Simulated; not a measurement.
## How far to go with the k-point mesh at a smearing width of 0.02 eV: CuZn (P4mm, 2 atoms in the cell)

```
CuZn
1.0
    2.94115     0.00000     0.00000
    0.00000     2.94115     0.00000
    0.00000     0.00000     2.94115
Zn Cu
1 1
Cartesian
  1.47057   1.47057   1.52057
  0.00000   0.00000   0.00000
```

Computed with PBE, PAW files (plane waves).

Base settings: basis.ecutwfc = 420 eV; kpoints.mp_grid.grid = 11 11 11; hamiltonian.xc = pbe; hamiltonian.pseudopotentials = {kind: paw} (the program's default PAW files); scf.occupations.method = gaussian; scf.occupations.width = 0.1 eV.

In this ladder: scf.occupations.width = 0.02 eV.

Only quantities that move along the ladder and can be compared are tabulated.

The count of work is k-points × plane waves × bands × iterations; it is no time. 

The starting cell has typed, rounded lattice constants, without a prior relaxation at this level. Its lattice was rescaled by up to half a per cent. One atom was moved a little off its site on purpose. Spin polarisation is off. The program's pressure includes its estimate of the finite-basis (Pulay) stress.

| kpoints.mp_grid.grid | free energy less the last step's (meV/atom) | pressure (GPa) | largest difference of a force vector from the last step's (eV/Å) | count of work / last |
|---|---|---|---|---|
| 4 4 4 | -23.00 | 1.97 | 0.021 | 0.012 |
| 5 5 5 | -3.52 | 3.64 | 0.001 | 0.011 |
| 6 6 6 | 41.62 | 3.67 | 0.021 | 0.024 |
| 7 7 7 | -8.39 | 2.75 | 0.007 | 0.024 |
| 8 8 8 | -5.33 | 3.25 | 0.001 | 0.046 |
| 10 10 10 | 2.24 | 2.90 | 0.003 | 0.077 |
| 12 12 12 | 1.04 | 3.04 | 0.012 | 0.12 |
| 15 15 15 | -1.50 | 2.91 | 0.000 | 0.20 |
| 22 22 22 | -0.65 | 2.90 | 0.003 | 0.64 |
| 26 26 26 | 0.00 | 2.87 | 0.000 | 1.0 |

State of the free energy at the end of the ladder: still drifting one way, by 1.5 meV/atom over the last two steps, so the last step is no safe reference.

Coarsest kpoints.mp_grid.grid that holds the forces within 0.01 eV/Å of the last step, with all finer ones: 15 15 15, at 0.20 of the last step's count of work; the step before is off by 0.012 eV/Å.

Coarsest kpoints.mp_grid.grid that holds the pressure within 0.5 GPa of the last step, with all finer ones: 7 7 7, at 0.024 of the last step's count of work; the step before is off by 0.80 GPa.

Two neighbours can agree and both be off: 5 5 5 and 6 6 6 differ by 0.03 GPa in the pressure, yet lie about 0.80 GPa from the last step.

Keys are those of the program.
